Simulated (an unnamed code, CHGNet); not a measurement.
For ZnCu2GeS4 (I-42m, No. 121, 8 atoms in the primitive cell; a and c are those of the conventional body-centred cell, which holds twice as many; start mp-6408), the machine-learned potential CHGNet 0.3.0 (trained on PBE and PBE+U data) gives:

| Item | Value |
|---|---|
| lattice parameter a | 5.316 Å |
| c axis length | 10.786 Å |

### Question
What does LDA (plane waves, PAW; the unnamed code) give for the same quantities?

### Answer

- lattice constant a: 5.201 Å (falls by 2.2 %)
- lattice parameter c: 10.417 Å (shrinks by 3.4 %)

Changes are worked out from the printed values.

Unless a cell is named, each level is at its own relaxed cell (CHGNet 0.3.0 19.05, LDA 17.61 Å³/atom).

Caveats: the relaxation could not lower the start's symmetry, so the cell can be a saddle point above a distorted one (CHGNet 0.3.0, LDA). The unnamed code's density-functional and Hartree–Fock values are scalar-relativistic unless marked +SOC, with PAW data made under PBE.

A start named mp-… is a Materials Project structure, which need not be a measured phase.
